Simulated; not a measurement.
# CoCl₂ (P-3m1, No. 164; start mp-696114; another space group than a measured phase of this formula)

Level of theory: PBEsol (plane waves, PAW).

Numerical settings: plane-wave cutoff 500 eV, 18×18×8 k mesh (along the axes of the cell as run), Fermi–Dirac smearing 0.05 eV, spin-polarised start, scalar-relativistic PAW data made under PBE.

Cell (relaxed at this level):

```
CoCl2
1.0
    3.42039     0.00000     0.00000
   -1.71019     2.96214     0.00000
    0.00000     0.00000     6.21906
Co Cl
1 2
Direct
  0.00000   0.00000   0.00000
  0.66667   0.33333   0.78520
  0.33333   0.66667   0.21480
```

- magnetic moment (largest site, within a sphere) = 2.46 μB

Note: the magnetic order (ferromagnetic, one Co per cell) was assumed, not searched for or taken from measurement; the run ended without a band gap, whereas real CoCl₂ is an insulator; the relaxation could not lower the start's symmetry, so the cell can be a saddle point above a distorted one; the cell has widely spaced layers and the level no dispersion term, so their spacing can be off.

Moments are spin moments.

A start named mp-… is a Materials Project structure, which can be a computed phase never made.
